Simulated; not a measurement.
**HfO2: alloy series**

Consider HfO2 in the fluorite structure (space group Fm-3m, No. 225).

```yaml
crystal:
  lattice:
    - [0.00000, 2.54906, 2.54906]
    - [2.54906, 0.00000, 2.54906]
    - [2.54906, 2.54906, 0.00000]
  atoms:
    - { symbol: Hf, position: [0.00000, 0.00000, 0.00000] }
    - { symbol: O, position: [0.25000, 0.25000, 0.25000] }
    - { symbol: O, position: [0.75000, 0.75000, 0.75000] }
```

The other end (x = 1) is ZrO$_{2}$ in the fluorite structure (space group Fm-3m, No. 225): 11.16 Å³/atom, gap 3.32 eV; this end may not be an ambient phase.

Zr replaces a fraction x of Hf; each row is one arrangement (x, atoms in the cell, starting space group or random), fully relaxed.

All numbers come from PBE, without spin-orbit coupling, earlier PAW set.

Notes on the quantities. gap character: in this cell's own zone, which can be folded.

```json
[
 {"change": "base", "band gap": "3.75 eV", "volume per atom": "11.04 Å³", "gap character": "–"},
 {"change": "x(Zr) = 0.25, 12 atoms, C2/m", "band gap": "3.56 eV", "volume per atom": "___", "gap character": "indirect, L₂ → Γ"},
 {"change": "x(Zr) = 0.333, 9 atoms, P-3m1", "band gap": "3.50 eV", "volume per atom": "11.08 Å³", "gap character": "indirect, M → Γ"},
 {"change": "x(Zr) = 0.333, 9 atoms, Immm", "band gap": "3.50 eV", "volume per atom": "11.08 Å³", "gap character": "indirect, R → Γ"},
 {"change": "x(Zr) = 0.5, 12 atoms, I4_1/amd", "band gap": "3.47 eV", "volume per atom": "11.10 Å³", "gap character": "___"},
 {"change": "x(Zr) = 0.75, 12 atoms, I4/mmm", "band gap": "___", "volume per atom": "11.13 Å³", "gap character": "indirect, M → Γ"},
 {"change": "x(Zr) = 0.75, 12 atoms, Pmmm", "band gap": "___", "volume per atom": "11.13 Å³", "gap character": "indirect, X → Γ"},
 {"change": "x(Zr) = 0.75, 12 atoms, P4/mmm", "band gap": "3.31 eV", "volume per atom": "11.13 Å³", "gap character": "indirect, M → Γ"}
]
```

Task: What belongs in the blanks?

Result: 
- x(Zr) = 0.25, 12 atoms, C2/m, volume per atom: 11.07 Å³
- x(Zr) = 0.5, 12 atoms, I4_1/amd, gap character: direct at Γ
- x(Zr) = 0.75, 12 atoms, I4/mmm, band gap: 3.35 eV
- x(Zr) = 0.75, 12 atoms, Pmmm, band gap: 3.33 eV

Each cell is one ordered arrangement of few atoms, which overstates ordering effects compared with a random alloy. With Hf present, leaving out spin-orbit coupling can change the band edges. Stability against distortions was not tested. This is not the structure that HfO2 has at room temperature and ambient pressure. This is not the structure that ZrO2 has at room temperature and ambient pressure. k-point labels follow each cell's own Brillouin zone.
